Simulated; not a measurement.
Input:

```xyz
2
Lattice="0.0000 2.1889 2.2217 2.1889 0.0000 2.2217 2.1889 2.1889 0.0000" Properties=species:S:1:pos:R:3 pbc="T T T"
Al     0.0000     0.0000     0.0000
N      1.0944     1.0944     1.1109
```

No spin polarisation.

Method: PBEsol (PAW; 420 eV plane waves; no spin-orbit coupling). Γ-centred 13×13×13 mesh, Fermi–Dirac width 0.05 eV.

### Question
Predict the smallest direct gap, band gap, gap character and space group.

### Answer
```json
{
 "smallest_direct_gap": "3.91 eV",
 "band_gap": "3.14 eV",
 "gap_character": "indirect, close to Γ (valence band maximum slightly off Γ, only 1.5 meV above the level there) → X",
 "space_group": "I-4m2 (No. 119)"
}
```

The cells carry an imposed strain or load. Stability against distortions was not tested. The cell was made from AlN in the zinc blende structure (space group F-43m, No. 216) by this change: uniaxial strain ε_zz = +1.50 %. This is not the structure that AlN has at room temperature and ambient pressure.
